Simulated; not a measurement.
InP (Imm2), r2SCAN with spin-orbit coupling, rigid bands run with an electronic-structure code: Condition of this run: uniaxial stress along [110] of 1 GPa (compression positive) (the target of the relaxation). band gap 1.07 eV, N_c = 6.32e17 cm⁻³ and N_v = 1.07e19 cm⁻³ at 300 K, conductivity masses along y (a = (-0.02, 2.92, 2.96) Å; b = (2.92, -0.02, 2.96) Å; c = (2.91, 2.91, 0.00) Å) of 0.0905 mₑ (electrons) and 0.364 mₑ (holes). Take k_BT = 0.02585 eV.

Task: A film of it is 8 nm thick, with its normal along the direction named. Estimate the confinement energies in an infinite well.

Result: ħ²π²/(2m t²) = 0.376 eV·nm²/(m/mₑ × t²) gives 64.9 meV for electrons and 16.1 meV for holes, so the gap would widen to about 1.15 eV. Finite barriers and nonparabolic bands lower this, and with several valleys or bands the heaviest mass along the normal sets the lowest level, not this average.

Task: What thermal injection velocity √(2k_BT/πm) limits a ballistic channel along the direction named?

Result: 1.79e7 cm/s for electrons and 8.92e6 cm/s for holes, a ratio of √(m_h/m_e) = 2.01, for dilute carriers.

Task: Find the intrinsic carrier density and the intrinsic Fermi level.

Result: n_i = √(N_c N_v) exp(−E_g/2k_BT) = 2.60e18 × exp(−20.69) = 2.7e9 cm⁻³. The level lies (k_BT/2) ln(N_v/N_c) = 37 meV from mid-gap (positive towards the conduction band). Each 0.1 eV added to the gap lowers n_i by a factor of 6.9.

Rigid, parabolic bands with the computed gap; masses take one relaxation time for all states. Geometry: cell and atoms relaxed with PBEsol.
